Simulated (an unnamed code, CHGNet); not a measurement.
For Ge (P6₃/mmc, No. 194, 8 atoms in the cell; start mp-1091415; another form than the element's usual one), the machine-learned potential CHGNet 0.3.0 (trained on PBE and PBE+U data) gives:

| Property | Result |
|---|---|
| equilibrium lattice constant a | 4.052 Å |
| lattice parameter c | 13.428 Å |

What does r²SCAN in the unnamed code (plane waves, PAW) give for the same quantities?


- lattice constant a: 4.004 Å (shrinks by 1.2 %)
- lattice parameter c: 13.153 Å (shrinks by 2.0 %)

Changes are worked out from the printed values.

Unless a cell is named, each level is at its own relaxed cell (CHGNet 0.3.0 23.87, r²SCAN 22.82 Å³/atom).

Caveats: the relaxation could not lower the start's symmetry, so the cell can be a saddle point above a distorted one (CHGNet 0.3.0). The unnamed code's density-functional and Hartree–Fock values are scalar-relativistic unless marked +SOC, with PAW data made under PBE.

A start named mp-… is a Materials Project structure, which need not be a measured phase.

The unnamed code is a first-principles code.
